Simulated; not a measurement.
**Pulling apart rutile TiO2 on a (100) plane**

A periodic column of 18 atoms of rutile TiO2 on a (100) plane, 13.9 Å high with a cross-section of 13.76 Å², is opened rigidly by δ between two planes (O and O) that lie 0.51 Å apart in the crystal; no atom relaxes. E is the energy per area over the closed crystal. It reaches 2.83 J/m² at δ = 3.5 Å and 2.859 J/m² at 7 Å, which is taken as W, the work of separation into unrelaxed faces. Rose's binding relation, made for metals, has E = W·[1 - (1 + t)·exp(-t)] with t = δ/λ, so each row gives a t, and t should be a line through zero in δ. At large t a small error in W moves t much: 1 % in W is about 0.05 at t = 3. The numbers are results of PBE (plane waves to 420 eV, PAW), not measurements. All rows share a 9×6×2 k mesh and Fermi-Dirac smearing of 0.05 eV (energies taken to zero smearing), without spin polarisation or spin-orbit coupling.

| δ (Å) | t | E (J/m²) |
|---|---|---|
| 0.30 | 0.61 | 0.361 |
| 0.45 | 0.93 | 0.683 |
| 0.60 | 1.25 | 1.021 |
| 0.80 | 1.69 | 1.443 |
| 1.00 | 2.13 | 1.798 |
| 1.70 | ? | ? |

The 5 complete rows are fitted with a straight line, t against δ. With u = δ - 0.63, the rows have u = -0.33000, -0.18000, -0.03000, 0.17000, 0.37000. Means: u 0, t 1.322. About the means, the sum of products is 0.66920 and the sum of squares of u is 0.30800; the slope is their ratio. Least squares gives t = 1.322 + 2.173·u. Residuals (row less fit): 0.005, -0.001, -0.007, -0.001, 0.004; standard error 0.006 (degrees of freedom: 3). The slope gives λ = 0.46 Å, and the line's value at δ = 0 is -0.05, where the relation has zero. The relation's largest opening stress is W/(e·λ) = 2.859/(2.718 × 0.46) × 10 = 23 GPa; the steepest step between computed openings has 23 GPa.

Q: Predict the withheld t at δ = 1.70 from the fit, and compare with the calculation.

A: u = 1.07000, so t = 1.322 + 2.173 × 1.07000 = 3.647. The calculation gives 3.62, 0.027 below the prediction (0.9 % of the range of t in the table). The row lies outside the fitted rows, so this is an extrapolation.

 Openings of 0.15, 1.3, 2.2 and 2.8 Å were run too and aren't shown. Only series are tabulated where E rises all the way to W of 0.6 J/m² or more and the shown t lie near a line through zero, so the table doesn't show how often the relation holds.

In energy, the predicted t means E = 2.859 × [1 - (1 + 3.65)·exp(-3.65)] = 2.51 J/m², against 2.50 J/m² from the run.

Each row is one calculation, so residuals can be the form's limits or numerical noise.
